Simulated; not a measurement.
The reference is SrHfO3 in the cubic perovskite structure (space group Pm-3m, No. 221; a = 4.106 Å). Axes: x, y, z lie along the cube axes.

Modification: tensor shear ε_xy = −2.56 % (engineering shear γ = -0.0512), atoms relaxed at fixed cell.

Levels (PAW): PBEsol (420 eV, no SOC); HSE06 (420 eV, scalar-relativistic without spin-orbit coupling).

The geometry is relaxed with PBEsol.

| Item | Value |
|---|---|
| PBEsol band gap | 3.48 eV |

With HSE06 at the same geometry, the band gap grows by 1.64 eV (3.48 eV → 5.12 eV).

Single points use the geometry relaxed with PBEsol. HSE06 gaps are upper bounds (no full band path). Spin-orbit coupling, missing from the scalar runs, can matter with Hf. The cells carry an imposed strain or load. Whether these cells are dynamically stable was not tested. Many cubic perovskites are stable only at high temperature; tilts and polar distortions were not tested.
